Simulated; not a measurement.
Point defect Li interstitial in wurtzite AlN

Calculation: PBE, PAW (plane waves to 420 eV). Cell: 96 sites, 3×2×2; final energies on a 2×2×2 shifted mesh. Site at the start: void with 3N nearest. Finite-size correction: monopole term and site-potential alignment. Dielectric constants: PBE linear response of the host. Host gap at this level: 4.03 eV. A cell of this size leaves errors of a few tenths of an eV. The semilocal functional narrows the gap, so deep levels can fall outside it. Spin–orbit coupling is left out. Each state is the lowest found from its start.

Formation energies E_f are given with the Fermi level at the valence-band maximum. Chemical conditions: Al-rich (Δμ(Li) = -0.37 eV, bounded by LiAl (Fd-3m); only phases computed here count, gases as isolated molecules at 0 K). Reference phases: Li: bcc Li.

The name describes the start; the neighbours show where the added atom ended.

| charge | moment (μB) | largest move off a lattice site (Å) | neighbours of the added atom at the end (Å) | image correction with alignment (eV) | E_f, Al-rich (eV) |
|---|---|---|---|---|---|
| +1 | not spin-polarised | 0.13 | N 1.93, N 1.93, N 1.93 | 0.28 | -0.26 |
| 0* | fractional | 0.14 | N 1.93, N 1.94, N 1.94 | – | – |

* At this level the carrier isn't localised at the defect: at charge 0 electrons occupy the conduction band. Such a state is shallow or no state of the defect, and this cell gives it no level.

Flagged in the runs: a host whose relaxation on this sampling wasn't shown to rest, a strain field that reaches the edge of the cell.
